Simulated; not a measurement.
An input (PBE/PAW, spin-orbit coupling left out):

Input:
```yaml
crystal:
  lattice:
    - [4.6868549754, 0, 0]
    - [2.3434274877, 4.0589354726, 0]
    - [2.3434274877, -1.3529784909, 3.8510115937]
  atoms:
    - { symbol: Sn, position: [0, 0, 0] }
    - { symbol: Sn, position: [0.5, 0.25, 0.75] }
basis: { ecutwfc: 420, ecutrho_ratio: 4, xc_grid: 2, fft_grid_basis: typed }
kpoints: { mp_grid: { grid: [15, 15, 15] } }
hamiltonian:
  xc: pbe
  dispersion: none
  pseudopotentials: { kind: paw }
scf: { occupations: { method: fermi_dirac, width: 0.1 } }
relax: { f_tol: 0.005, max_steps: 50, cell: { stress_tol: 0.01, fix: [a, b, gamma] } }
output: { forces: true, stress: true }
checkpoint: { write: state.ck, write_every: 1000 }
```

### Question
Which symmetry and how many k-points will the program report, and about how many plane waves at Γ?

### Answer
Space group R-3m (ITA 166) with 12 operations, k-points 344 of 3375, and 1447 plane waves at Γ.

### Question
And the final pressure?

### Answer
0.22 GPa (compression positive).

The cells carry an imposed strain or load. Stability against distortions was not tested. The cell was made from Sn in the diamond structure (space group Fd-3m, No. 227) by this change: biaxial strain −0.42 %, plane normal [111], relaxed out of plane.
